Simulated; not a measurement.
System: rock-salt ZrN. Method: PBE (PAW).

A relaxed, unreconstructed slab of the (100) face has 12 atoms, two equal faces of 10.556 Å² each and an energy of -27426.1069 eV. A bulk cell of 4 atoms with the same orientation and in-plane k mesh has -9142.6271 eV. Energies are extrapolated to zero smearing.

Numerical settings: plane-wave cutoff 500 eV, 14×14×1 k mesh (along the axes of the cell as run), Fermi–Dirac smearing 0.05 eV, scalar-relativistic PAW data made under PBE.

Worked out: γ = (E_slab − N E_bulk per atom)/2A = [-27426.1069 − 12 × (-9142.6271/4)]/(2 × 10.556) = 0.0840 eV/Å². With 16.022 J/m² per eV/Å² this is 1.35 J/m², or 0.89 eV per surface cell and face.
